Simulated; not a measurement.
# Step by step: formation energy of the neutral H_i in Y5Si3 (P6₃/mcm)

This concerns the formation energy of the neutral H_i in Y5Si3 (P6₃/mcm). Reaction: 2 Y5Si3 (P6₃/mcm) + 1/2 H2 (gas) → cell A.

A: a supercell of 16 sites of Y5Si3 (P6₃/mcm) with H off the lattice sites (6 Y at 2.64 Å); the host is a cell from a database of computed structures that this text hasn't matched to a measured one; an odd number of electrons; spin state with PBE: no moments.

Setting: static, neutral cells (PAW) whose structures rest at the PBE level. The program runs with its default PAW set. Other levels take these structures. The lattices are those relaxed with PBE, so at other levels the solids can be strained, which adds to the spread. A dispersion term (D3(BJ), or D4 for r2SCAN) was computed beside these levels and is taken off wherever the name lacks it. The cell is small for its defects, so this is an ordered compound on the host's lattice rather than an isolated defect. The value holds for the reservoirs listed; other chemical potentials shift it. Cell A has symmetry P-31m and got no random move, so less symmetric positions, which may lie lower, weren't tried.

Total energies of the cells in eV, at zero smearing width. They compare only within one column; the weights balance every element.

```json
[
 {"cell": "A: Y5Si3:H_i", "atoms": "17", "weight": "+1", "PBE": "-42330.03764", "RPBE": "-42416.26959"},
 {"cell": "Y5Si3 (P6₃/mcm)", "atoms": "16", "weight": "−1", "PBE": "-42313.24338", "RPBE": "-42399.44563"},
 {"cell": "H2 (gas)", "atoms": "2", "weight": "−1/2", "PBE": "-31.74439", "RPBE": "-32.07150"}
]
```

PBE: (-42330.03764) − (-42313.24338) − 1/2 × (-31.74439) = -0.922 eV.

RPBE: (-42416.26959) − (-42399.44563) − 1/2 × (-32.07150) = -0.788 eV.
